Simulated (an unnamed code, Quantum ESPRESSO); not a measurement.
An unnamed-code input for a self-consistent single point of SiSe2 (P1, 6 atoms in the cell) (DFT, PBE, plane waves, default PAW files):

Unnamed-code input:
```yaml
crystal:
  lattice:
    - [-3.372065, 4.771545, 2.964957]
    - [3.372065, -4.771545, 2.964957]
    - [3.372065, 4.771545, -2.964957]
  atoms:
    - { symbol: Si, position: [0.743378, 0.749519, -0.004488] }
    - { symbol: Si, position: [0.245039, 0.259489, 0.006098] }
    - { symbol: Se, position: [0.375162, 0.679092, 0.056740] }
    - { symbol: Se, position: [0.620057, 0.308542, 0.927462] }
    - { symbol: Se, position: [0.136574, 0.193682, 0.329323] }
    - { symbol: Se, position: [0.879791, 0.809676, 0.684865] }
basis:
  ecutwfc: 30.9 Ry
kpoints:
  mp_grid:
    grid: [3, 3, 3]
hamiltonian:
  xc: pbe
  pseudopotentials:
    kind: paw
scf:
  occupations:
    method: fixed
output:
  forces: true
  eigenvalues: true
  stress: true
```

Question: Write the same calculation as an input for Quantum ESPRESSO.

Answer: One input that does it (others would too):

```fortran
&CONTROL
   calculation = 'scf'
   prefix = 'sise2'
   outdir = './tmp'
   pseudo_dir = './'
   verbosity = 'high'
   tprnfor = .true.
   tstress = .true.
/
&SYSTEM
   ibrav = 0
   nat = 6
   ntyp = 2
   ecutwfc = 40
   ecutrho = 200
   occupations = 'fixed'
   nbnd = 20
/
&ELECTRONS
   conv_thr = 1.0d-10
   mixing_beta = 0.7
/
ATOMIC_SPECIES
Si    28.0850  si_pbe_v1.uspp.F.UPF
Se    78.9710  se_pbe_v1.uspp.F.UPF
CELL_PARAMETERS {angstrom}
  -3.372065000     4.771545000     2.964957000
   3.372065000    -4.771545000     2.964957000
   3.372065000     4.771545000    -2.964957000
ATOMIC_POSITIONS {angstrom}
Si    0.005574023   -0.050716752    4.439682137
Si    0.069289192   -0.039851944    1.477823518
Se    1.216202684   -1.179478209    2.957586117
Se    2.077013321    5.911834510    0.003371156
Se    1.303070450    1.298886122    0.002766305
Se    2.072976959    3.602421044    2.978601732
K_POINTS {automatic}
3 3 3  0 0 0
```

Basis, cutoffs, solver keys and any potentials are the target program's own. This input uses DFT, PBE, plane waves, GBRV 1.5 ultrasoft (PBE) pseudopotentials.

The starting cell comes from a database of computed structures (which also holds hypothetical and non-ambient phases and stackings), without a prior relaxation at this level. Its lattice was rescaled by a random factor within 2.5 % of one. For this run, on top of that: atoms moved at random.
